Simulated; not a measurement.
Start of a relaxation of (BAs)7/(BeS)7 zinc blende (110) superlattice on BAs:

```yaml
crystal:
  lattice:
    - [3.40104, 0.00000, 0.00000]
    - [0.00000, 4.80885, 0.00000]
    - [0.00000, 0.00000, 24.05967]
  atoms:
    - { symbol: B, position: [0.00000, 0.00000, 0.00000] }
    - { symbol: As, position: [0.50000, 0.25000, 0.00000] }
    - { symbol: B, position: [0.50000, 0.50000, 0.07068] }
    - { symbol: As, position: [0.00000, 0.75000, 0.07068] }
    - { symbol: B, position: [0.00000, 0.00000, 0.14136] }
    - { symbol: As, position: [0.50000, 0.25000, 0.14136] }
    - { symbol: B, position: [0.50000, 0.50000, 0.21204] }
    - { symbol: As, position: [0.00000, 0.75000, 0.21204] }
    - { symbol: B, position: [0.00000, 0.00000, 0.28272] }
    - { symbol: As, position: [0.50000, 0.25000, 0.28272] }
    - { symbol: B, position: [0.50000, 0.50000, 0.35340] }
    - { symbol: As, position: [0.00000, 0.75000, 0.35340] }
    - { symbol: B, position: [0.00000, 0.00000, 0.42408] }
    - { symbol: As, position: [0.50000, 0.25000, 0.42408] }
    - { symbol: Be, position: [0.50000, 0.50000, 0.49550] }
    - { symbol: S, position: [0.00000, 0.75000, 0.49550] }
    - { symbol: Be, position: [0.00000, 0.00000, 0.56768] }
    - { symbol: S, position: [0.50000, 0.25000, 0.56768] }
    - { symbol: Be, position: [0.50000, 0.50000, 0.63986] }
    - { symbol: S, position: [0.00000, 0.75000, 0.63986] }
    - { symbol: Be, position: [0.00000, 0.00000, 0.71204] }
    - { symbol: S, position: [0.50000, 0.25000, 0.71204] }
    - { symbol: Be, position: [0.50000, 0.50000, 0.78422] }
    - { symbol: S, position: [0.00000, 0.75000, 0.78422] }
    - { symbol: Be, position: [0.00000, 0.00000, 0.85639] }
    - { symbol: S, position: [0.50000, 0.25000, 0.85639] }
    - { symbol: Be, position: [0.50000, 0.50000, 0.92857] }
    - { symbol: S, position: [0.00000, 0.75000, 0.92857] }
```

Level of theory: PBE (plane waves to 420 eV, PAW). Scalar-relativistic, without spin–orbit coupling. Its k-point mesh 7×5×1, Fermi–Dirac width 0.01 eV.

Held fixed: cell quantities a, b, angles; free forces relaxed under 0.02 eV/Å.

Question: What does it relax into, and how much energy is released?

Answer: The energy falls by 0.349 eV, and the end has space group Pmm2, which the start had and the run cannot lower.

```yaml
crystal:
  lattice:
    - [3.40104, 0.00000, 0.00000]
    - [0.00000, 4.80885, 0.00000]
    - [0.00000, 0.00000, 24.07529]
  atoms:
    - { symbol: B, position: [0.00000, 0.98134, 0.00031] }
    - { symbol: As, position: [0.50000, 0.23176, 0.00028] }
    - { symbol: B, position: [0.50000, 0.47241, 0.07147] }
    - { symbol: As, position: [0.00000, 0.72217, 0.07027] }
    - { symbol: B, position: [0.00000, 0.97422, 0.14114] }
    - { symbol: As, position: [0.50000, 0.22396, 0.14166] }
    - { symbol: B, position: [0.50000, 0.47297, 0.21204] }
    - { symbol: As, position: [0.00000, 0.72304, 0.21204] }
    - { symbol: B, position: [0.00000, 0.97422, 0.28294] }
    - { symbol: As, position: [0.50000, 0.22396, 0.28242] }
    - { symbol: B, position: [0.50000, 0.47241, 0.35261] }
    - { symbol: As, position: [0.00000, 0.72217, 0.35380] }
    - { symbol: B, position: [0.00000, 0.98134, 0.42376] }
    - { symbol: As, position: [0.50000, 0.23176, 0.42379] }
    - { symbol: Be, position: [0.50000, 0.51531, 0.49618] }
    - { symbol: S, position: [0.00000, 0.77212, 0.49430] }
    - { symbol: Be, position: [0.00000, 0.02636, 0.56698] }
    - { symbol: S, position: [0.50000, 0.27778, 0.56880] }
    - { symbol: Be, position: [0.50000, 0.52536, 0.64031] }
    - { symbol: S, position: [0.00000, 0.77768, 0.63951] }
    - { symbol: Be, position: [0.00000, 0.02541, 0.71204] }
    - { symbol: S, position: [0.50000, 0.27766, 0.71204] }
    - { symbol: Be, position: [0.50000, 0.52536, 0.78377] }
    - { symbol: S, position: [0.00000, 0.77768, 0.78456] }
    - { symbol: Be, position: [0.00000, 0.02636, 0.85709] }
    - { symbol: S, position: [0.50000, 0.27778, 0.85527] }
    - { symbol: Be, position: [0.50000, 0.51531, 0.92789] }
    - { symbol: S, position: [0.00000, 0.77212, 0.92977] }
```
